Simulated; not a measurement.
The parent structure is Cd in the hcp (Mg type) structure (space group P6_3/mmc, No. 194; a = 3.016 Å, c = 5.819 Å). Axes: x lies along a and z along c of the hexagonal cell.

All numbers come from an electronic-structure code, PBE, PAW, cutoff 420 eV, no spin-orbit coupling.

Base values:

```
Quantity  Value
--------  -----
Band gap   zero
```

One thing is altered: a free-standing slab of 2 layers (2 atoms, 1 a layer) is cut normal to the z axis, with 15 Å of vacuum and the in-plane cell held at bulk; forces were under the threshold from the start, so the atoms kept their bulk positions.

### Question
Predict the new excess energy per area of both faces and band gap.

### Answer
The excess energy per area of both faces (slab less bulk energy over the cell's area: twice a surface energy) comes out as 0.50 J/m² (uncertain by up to 0.04 J/m²); the band gap stays zero.

Slab and bulk use different k-meshes, which limits the precision of the excess energy. Whether these cells are dynamically stable was not tested.
